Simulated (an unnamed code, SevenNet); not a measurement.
**SiS₂ (I-42d, No. 122, 6 atoms in the cell; start mp-7583; a measured phase of this formula has another space group): volume per atom by level of theory**

No measured value is used here.

```
level (code)           value (Å³/atom)
---------------------  ---------------
SevenNet-l3i5                    23.31
LDA (unnamed code)                       [?]
PBE (unnamed code)                     23.21
PBE-D4 (unnamed code)                  21.27
r²SCAN (unnamed code)                  22.36
r²SCAN-D4 (unnamed code)               21.75
r²SCAN+rVV10 (unnamed code)              [?]
```

**Question.** Fill in the missing entries.

**Answer.** 
- LDA (unnamed code), value (Å³/atom): 20.72
- r²SCAN+rVV10 (unnamed code), value (Å³/atom): 21.69

SevenNet-l3i5, LDA, PBE, PBE-D4, r²SCAN, r²SCAN-D4, r²SCAN+rVV10: the relaxation could not lower the start's symmetry, so the cell can be a saddle point above a distorted one. The unnamed code's density-functional and Hartree–Fock values are scalar-relativistic unless marked +SOC, with PAW data made under PBE.

Machine-learned potentials (SevenNet-l3i5) are trained on DFT data: a solid inside that data is no test of them.

A start named mp-… is a Materials Project structure, which need not be a measured phase.
